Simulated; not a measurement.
Relaxation of the outer planes of the (210) surface of bcc W in its 1x1 cell, outermost plane spacing 0.71 Å in the ideal cut.

Computed with PBE (plane waves to 420 eV, PAW).

Slab: 15 atoms, 10.0 Å thick at the start (thin: gaps and levels are the slab's own); k 12x6x1, smearing 0.1 eV, dipole-corrected; all atoms relaxed; held to the start's symmetry, so lower structures may exist; no spin, no spin-orbit, no U.

| plane | atoms | bulk spacing to the next (Å) | relaxed spacing (Å) | change (%) | rumpling (Å) |
|---|---|---|---|---|---|
| 1 | W | 0.712 | ___ | ___ | 0.00 |
| 2 | W | 0.712 | 0.654 | -8.2 | 0.00 |

Question: Complete the blanks.

Answer: 
- 1, relaxed spacing (Å): 0.579
- 1, change (%): -18.6
